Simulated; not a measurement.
# AlN: response to strain

The parent structure is AlN in the wurtzite structure (space group P6_3mc, No. 186).

```xyz
4
Lattice="3.1138 0.0000 0.0000 -1.5569 2.6966 0.0000 0.0000 0.0000 4.9833" Properties=species:S:1:pos:R:3 pbc="T T T"
Al     0.0000     1.7978     4.9833
Al     1.5569     0.8989     2.4917
N      0.0000     1.7978     1.9037
N      1.5569     0.8989     4.3953
```

Cartesian axes are those of the cell as printed.

Strains are applied to the cell and any free atomic positions relax; under biaxial strain the out-of-plane vector relaxes too.

Level of theory: PBEsol, no spin-orbit coupling.

Notes on the quantities. pressure: mean of the normal stresses, compression positive.

```tsv
case	ratio −ε⊥/ε∥	pressure	band gap
base	–	0.01 GPa	4.09 eV
biaxial strain +0.60 %, plane normal [001], relaxed out of plane	–	-1.76 GPa	[?]
biaxial strain +1.20 %, plane normal [001], relaxed out of plane	0.62	-3.43 GPa	3.85 eV
biaxial strain +1.80 %, plane normal [001], relaxed out of plane	0.64	-5.01 GPa	[?]
biaxial strain +2.40 %, plane normal [001], relaxed out of plane	[?]	-6.50 GPa	3.61 eV
biaxial strain +3.00 %, plane normal [001], relaxed out of plane	0.67	-7.91 GPa	3.49 eV
```

Problem. What belongs in the blanks?

Solution. 
- biaxial strain +0.60 %, plane normal [001], relaxed out of plane, band gap: 3.97 eV
- biaxial strain +1.80 %, plane normal [001], relaxed out of plane, band gap: 3.73 eV
- biaxial strain +2.40 %, plane normal [001], relaxed out of plane, ratio −ε⊥/ε∥: 0.65

No phonon test of stability was made.
